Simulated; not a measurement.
Start of a relaxation of (BP)2/(BAs)4 zinc blende (111) superlattice on BAs:

```xyz
12
Lattice="3.4008 0.0000 0.0000 -1.7004 2.9452 0.0000 0.0000 0.0000 16.1499" Properties=species:S:1:pos:R:3 pbc="T T T"
B      0.0000     0.0000     0.0000
P      0.0000     0.0000     1.8912
B      0.0000     1.9635     2.5215
P      0.0000     1.9635     4.4127
B      1.7004     0.9817     5.0431
As     1.7004     0.9817     7.1256
B      0.0000     0.0000     7.8198
As     0.0000     0.0000     9.9023
B      0.0000     1.9635    10.5965
As     0.0000     1.9635    12.6790
B      1.7004     0.9817    13.3732
As     1.7004     0.9817    15.4557
```

These are PBE (plane waves to 420 eV, PAW) values and carry that method's errors. Spin–orbit coupling is left out. Its k-point mesh 9×9×2, Fermi–Dirac width 0.01 eV.

Held fixed: cell quantities a, b, angles; free forces relaxed under 0.02 eV/Å.

### Question
What does it relax into, and how much energy is released?

### Answer
The energy falls by 0.081 eV, and the end has space group P3m1, which the start had and the run cannot lower.

```xyz
12
Lattice="3.4008 0.0000 0.0000 -1.7004 2.9452 0.0000 0.0000 0.0000 16.3053" Properties=species:S:1:pos:R:3 pbc="T T T"
B      0.0000     0.0000    -0.0485
P      0.0000     0.0000     1.9105
B      0.0000     1.9635     2.5403
P      0.0000     1.9635     4.5133
B      1.7004     0.9817     5.1308
As     1.7004     0.9817     7.2262
B      0.0000     0.0000     7.9196
As     0.0000     0.0000    10.0022
B      0.0000     1.9635    10.6962
As     0.0000     1.9635    12.7784
B      1.7004     0.9817    13.4727
As     1.7004     0.9817    15.5526
```
